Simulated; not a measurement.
**PbTiO3, alloy series**

The parent structure is PbTiO3 (space group P4mm, No. 99; a = 3.860 Å, c = 4.260 Å).

The other end (x = 1) is TiHgO$_{3}$ (space group P4mm, No. 99; a hypothetical phase, not in the database extracts checked): 11.91 Å³/atom, gap zero; this end may not be an ambient phase.

Hg replaces a fraction x of Pb; each row is one arrangement (x, atoms in the cell, starting space group or random), fully relaxed.

The values are results of PBEsol, without spin-orbit coupling, not measurements.

Notes on the quantities. mixing energy: to 0.01 eV only: unlike meshes or grids; against an end that may be hypothetical.

| variant | density | mixing energy | band gap |
|---|---|---|---|
| base | 7.93 g/cm³ | – | 1.70 eV |
| x(Hg) = 0.5, 10 atoms, Amm2 | 8.00 g/cm³ | -0.04 eV/atom | 1.66 eV |
| x(Hg) = 0.5, 10 atoms, P4mm | 8.19 g/cm³ | -0.01 eV/atom | 0.48 eV |
| x(Hg) = 0.5, 10 atoms, I4mm | 8.13 g/cm³ | 0.00 eV/atom | zero |

These are small ordered cells, not random alloys; other orderings at the same x differ. Spin-orbit coupling, missing from the scalar runs, can matter with Hg and Pb. Stability against distortions was not tested. No Hubbard U is applied, and correlation can decide whether such a compound is a metal. The final runs are not spin-polarised. A zero or small gap of TiHgO3 and Ti2HgPbO6 can be the functional's error rather than a property of the material.
